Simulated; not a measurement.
# PBE against r2SCAN: Cs3Bi

Base system: Cs₃Bi (space group Fm-3m, No. 225; a = 9.511 Å; a model cell, its experimental status unchecked).

(Cell as relaxed with PBE.)

Levels (PAW): PBE (420 eV, no SOC); r2SCAN (500 eV, without spin-orbit coupling).

Each level relaxes its own structure.

| quantity | PBE | r2SCAN |
|---|---|---|
| volume per atom | 53.77 Å³ | 51.38 Å³ |
| lattice parameter a | 9.511 Å | 9.368 Å |
| band gap | 0.21 eV | 0.81 eV |
| gap character | indirect, X → Γ | indirect, X → Γ |
| electron mass | 0.10 mₑ | 0.16 mₑ |
| hole mass (degenerate bands, along [100]) | 0.40, 0.88 mₑ | 0.47, 0.86 mₑ |

PBE's volume per atom lies 2.39 Å³ above r2SCAN's (4.7 %); PBE's lattice parameter a lies 0.143 Å above r2SCAN's (1.5 %); PBE's band gap lies 0.595 eV below r2SCAN's; the two agree on the gap character. Neither level is exact; r2SCAN is the comparison here, not a measurement.

Spin-orbit coupling, missing from the scalar runs, can matter with Bi. Effective masses come from finite differences of ±0.01 Å⁻¹. Stability against distortions was not tested.
